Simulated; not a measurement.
A structure of WS2 on SiC(0001):H-slab (WS2 trigonal-prismatic (1H); facing atoms over hollows or bridges; layers strained to one cell) off equilibrium:

```xyz
11
Lattice="3.0868 0.0000 0.0000 -1.5434 2.6732 0.0000 0.0000 0.0000 31.8910" Properties=species:S:1:pos:R:3 pbc="T T T"
C      0.0000     1.7821    10.1000
Si     1.5434     0.8911    10.7403
C      1.5434     0.8911    12.6303
Si     0.0000     0.0000    13.2705
C      0.0000     0.0000    15.1605
Si     0.0000     1.7821    15.8008
H      0.0000     1.7821     9.0000
H      0.0000     1.7821    17.2508
S      1.5434     0.8911    19.7508
W      0.0000     0.0000    21.3208
S      1.5434     0.8911    22.8908
```

These are PBE+D3(BJ) (plane waves to 420 eV, PAW) values and carry that method's errors. No spin–orbit coupling. Its k-point mesh 12×12×1, Fermi–Dirac width 0.01 eV. A dipole correction is on.

Q: What forces act on the atoms (eV/Å, in the order given)?

A: 
```
atom     Fx     Fy      Fz
----  -----  -----  ------
C1    0.000  0.000   0.904
Si2   0.000  0.000  -0.695
C3    0.000  0.000   0.135
Si4   0.000  0.000  -0.140
C5    0.000  0.000   0.299
Si6   0.000  0.000  -1.267
H7    0.000  0.000  -0.050
H8    0.000  0.000   0.839
S9    0.000  0.000  -0.679
W10   0.000  0.000  -0.036
S11   0.000  0.000   0.690
```
